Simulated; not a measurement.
Consider Lu in the hcp (Mg type) structure (space group P6_3/mmc, No. 194; a = 3.506 Å, c = 5.482 Å; relaxed with 0.1 eV smearing). Axes: x lies along a and z along c of the hexagonal cell.

Computed with DFT with PBE, PAW potentials and a 420 eV plane-wave cutoff, without spin-orbit coupling.

One thing is altered: every lattice vector is shortened by 2.00 %; the atoms relax in the strained cell.

Question: Predict the stress tensor and what it implies for the stiffness.

Answer: Stress of the strained cell less that of the base (GPa, compression positive):
```
    3.1     0.0     0.0
    0.0     3.1     0.0
    0.0     0.0     3.0
```

Then B = −ΔP/(ΔV/V₀) with ΔV/V₀ = -0.0588 gives secant stiffness values (nonlinear terms included at this strain): B (at held cell shape, above the free-shape value) ≈ 52 GPa.

As a check, the harmonic strain energy −½ V₀ Δσ:ε is 17 meV/atom; the computed energy rise is 16 meV/atom.

No phonon test of stability was made.
